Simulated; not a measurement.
A periodic model of molten Ge₂₀S₄₀Ag₄: The frame is taken from the liquid, at a set temperature of 1400 K (mean kinetic temperature of the stretch 1277 K), run with the CHGNet potential and a short-range wall. The volume is set by the preparation, not predicted. It is a model cell: composition and starting density were chosen by hand, and all elements were melted together. Levels lie close to the Fermi energy in this frame, and no moments were tried. The stretch lasted under a few ps.

```yaml
crystal:
  lattice:
    - [11.99849, 0.00000, 0.00000]
    - [0.00000, 11.99849, 0.00000]
    - [0.00000, 0.00000, 11.99849]
  atoms:
    - { symbol: Ge, position: [0.99169, 0.05297, 0.12655] }
    - { symbol: Ge, position: [0.54274, 0.64303, 0.03127] }
    - { symbol: Ge, position: [0.12478, 0.76320, 0.59100] }
    - { symbol: Ge, position: [0.63533, 0.74499, 0.61984] }
    - { symbol: Ge, position: [0.90578, 0.65167, 0.54172] }
    - { symbol: Ge, position: [0.44033, 0.36972, 0.60767] }
    - { symbol: Ge, position: [0.60683, 0.19888, 0.36390] }
    - { symbol: Ge, position: [0.99085, 0.37107, 0.77376] }
    - { symbol: Ge, position: [0.46918, 0.81450, 0.33546] }
    - { symbol: Ge, position: [0.47730, 0.44558, 0.18547] }
    - { symbol: Ge, position: [0.03880, 0.34063, 0.11675] }
    - { symbol: Ge, position: [0.24828, 0.82027, 0.20694] }
    - { symbol: Ge, position: [0.62947, 0.18615, 0.11396] }
    - { symbol: Ge, position: [0.45821, 0.88787, 0.83170] }
    - { symbol: Ge, position: [0.44677, 0.62119, 0.75486] }
    - { symbol: Ge, position: [0.77285, 0.83061, 0.13018] }
    - { symbol: Ge, position: [0.04982, 0.52289, 0.36725] }
    - { symbol: Ge, position: [0.93229, 0.21382, 0.58493] }
    - { symbol: Ge, position: [0.20017, 0.24029, 0.80977] }
    - { symbol: Ge, position: [0.45081, 0.32573, 0.91575] }
    - { symbol: S, position: [0.07717, 0.90903, 0.68240] }
    - { symbol: S, position: [0.04473, 0.72860, 0.41060] }
    - { symbol: S, position: [0.36829, 0.53714, 0.60102] }
    - { symbol: S, position: [0.61860, 0.36745, 0.00131] }
    - { symbol: S, position: [0.16883, 0.41503, 0.75918] }
    - { symbol: S, position: [0.65891, 0.28602, 0.51325] }
    - { symbol: S, position: [0.77797, 0.89719, 0.29600] }
    - { symbol: S, position: [0.00760, 0.39234, 0.48086] }
    - { symbol: S, position: [0.91917, 0.02637, 0.45994] }
    - { symbol: S, position: [0.88109, 0.16542, 0.38411] }
    - { symbol: S, position: [0.82332, 0.78485, 0.64153] }
    - { symbol: S, position: [0.64211, 0.62364, 0.88493] }
    - { symbol: S, position: [0.39429, 0.28688, 0.43740] }
    - { symbol: S, position: [0.03290, 0.04289, 0.88300] }
    - { symbol: S, position: [0.39306, 0.50193, 0.97734] }
    - { symbol: S, position: [0.31628, 0.91233, 0.37874] }
    - { symbol: S, position: [0.50568, 0.27956, 0.74652] }
    - { symbol: S, position: [0.40468, 0.76251, 0.99687] }
    - { symbol: S, position: [0.84046, 0.15617, 0.22066] }
    - { symbol: S, position: [0.10236, 0.14662, 0.22424] }
    - { symbol: S, position: [0.59566, 0.95357, 0.06183] }
    - { symbol: S, position: [0.36270, 0.19859, 0.01488] }
    - { symbol: S, position: [0.60851, 0.95440, 0.30957] }
    - { symbol: S, position: [0.02198, 0.59049, 0.68003] }
    - { symbol: S, position: [0.19472, 0.45896, 0.28486] }
    - { symbol: S, position: [0.35740, 0.04799, 0.82344] }
    - { symbol: S, position: [0.38682, 0.59951, 0.28217] }
    - { symbol: S, position: [0.63618, 0.68620, 0.19269] }
    - { symbol: S, position: [0.41010, 0.82542, 0.66339] }
    - { symbol: S, position: [0.78442, 0.51454, 0.51069] }
    - { symbol: S, position: [0.86170, 0.23789, 0.73684] }
    - { symbol: S, position: [0.94300, 0.50383, 0.21623] }
    - { symbol: S, position: [0.32992, 0.33505, 0.15848] }
    - { symbol: S, position: [0.68315, 0.03979, 0.95442] }
    - { symbol: S, position: [0.96566, 0.45221, 0.94278] }
    - { symbol: S, position: [0.63324, 0.38008, 0.25654] }
    - { symbol: S, position: [0.06370, 0.87148, 0.16916] }
    - { symbol: S, position: [0.64120, 0.60421, 0.51028] }
    - { symbol: S, position: [0.22389, 0.13549, 0.64693] }
    - { symbol: S, position: [0.10188, 0.16917, 0.95827] }
    - { symbol: Ag, position: [0.31111, 0.12449, 0.25709] }
    - { symbol: Ag, position: [0.14933, 0.61582, 0.13119] }
    - { symbol: Ag, position: [0.74616, 0.44458, 0.84220] }
    - { symbol: Ag, position: [0.15253, 0.25624, 0.48628] }
```

Calculation: PBE-D3(BJ), scalar-relativistic without spin-orbit coupling (plane waves to 420 eV, PAW). Sampling: one k-point at (1/4, 1/4, 1/4); Fermi-Dirac width 0.1 eV; no spin polarisation. One k-point is coarse where levels lie close to the Fermi energy, as here: forces can move by some tenths of an eV/Å on a denser mesh.

What static pressure (without the ions' kinetic part) does the frame have on this sampling and cutoff?

0.35 GPa

Which atoms bear the largest forces, and how large is the r.m.s. force component?

Ge18 (4.51 eV/Å along [0.46, -0.15, -0.87]), S51 (4.47 eV/Å along [-0.41, 0.07, 0.91]), Ge16 (2.97 eV/Å along [-0.25, -0.34, -0.91]), S40 (2.79 eV/Å along [0.70, 0.49, 0.52]), S27 (2.78 eV/Å along [-0.54, 0.20, 0.81]), Ge6 (2.74 eV/Å along [-0.12, -0.18, -0.98]), Ge8 (2.52 eV/Å along [-0.27, 0.83, 0.48]), Ge1 (2.18 eV/Å along [-0.44, -0.81, -0.40]). The r.m.s. component is 0.94 eV/Å.
